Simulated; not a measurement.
For antifluorite Li2Te, LDA (plane waves, PAW) gives:

```
Property                             Result
-----------------------------  ------------
lattice parameter a                 6.344 Å
bulk modulus B0                    29.7 GPa
cohesive energy                3.37 eV/atom
band gap at the measured cell       2.38 eV
```

Question: What does B3LYP (VWN-RPA form) (plane waves, PAW) give for the same quantities?

Answer: 
- lattice constant a: 6.555 Å (increases by 3.3 %)
- bulk modulus: 25.5 GPa (falls by 14 %)
- cohesive energy: 2.81 eV/atom (shrinks by 0.56 eV/atom)
- band gap at the measured cell: 3.83 eV (increases by 1.45 eV)

For comparison: lattice constant a 6.517 Å (measured, temperature not stated, not corrected to a static lattice; as tabulated in Syrotyuk et al. (2015), arXiv:1510.06546).

Changes are worked out from the printed values.

Unless a cell is named, each level is at its own relaxed cell (LDA 21.28, B3LYP (VWN-RPA form) 23.47 Å³/atom).

Levels without +SOC leave out spin–orbit coupling, which shifts energies and cells of such heavy elements.

Levels without +SOC have no spin–orbit coupling; where heavier elements are present it shifts gaps, mostly down, and can invert bands. Density-functional gaps are differences of (generalised) Kohn–Sham levels.

The program's density-functional and Hartree–Fock values are scalar-relativistic unless marked +SOC, with PAW data made under PBE.
